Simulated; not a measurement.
**NaCl: point defects**

Base system: a 16-atom supercell of NaCl in the rock salt structure (space group Fm-3m, No. 225) at its relaxed geometry.

```
NaCl
1.0
    0.00000     5.69553     5.69553
    5.69553     0.00000     5.69553
    5.69553     5.69553     0.00000
Cl Na
8 8
Direct
  0.00000   0.00000   0.00000
  0.00000   0.00000   0.50000
  0.00000   0.50000   0.00000
  0.00000   0.50000   0.50000
  0.50000   0.00000   0.00000
  0.50000   0.00000   0.50000
  0.50000   0.50000   0.00000
  0.50000   0.50000   0.50000
  0.25000   0.25000   0.25000
  0.25000   0.25000   0.75000
  0.25000   0.75000   0.25000
  0.25000   0.75000   0.75000
  0.75000   0.25000   0.25000
  0.75000   0.25000   0.75000
  0.75000   0.75000   0.25000
  0.75000   0.75000   0.75000
```

One neutral defect a cell, atoms relaxed at fixed cell.

Calculations: PBE (PAW, without spin-orbit coupling).

| change | largest displacement of a host atom from its site in the perfect cell | pressure |
|---|---|---|
| perfect supercell | – | 0.0 GPa |
| Cl on a Na site (antisite), symmetric start | 0.13 Å | 0.9 GPa |
| Cl vacancy, symmetric start | 0.00 Å | 0.0 GPa |
| Na vacancy | 0.07 Å | 0.0 GPa |

The magnetic state is the one reached from the starting moments; the real material's order can differ, and small cells can't hold many antiferromagnetic ones. In so small a cell the defect repeats every few ångströms: this is an ordered compound, not a dilute defect. The mesh was chosen for an insulator and is coarse for the gapless case. Defects with a symmetric start kept the site's symmetry and may sit on a saddle; the others started slightly shaken.
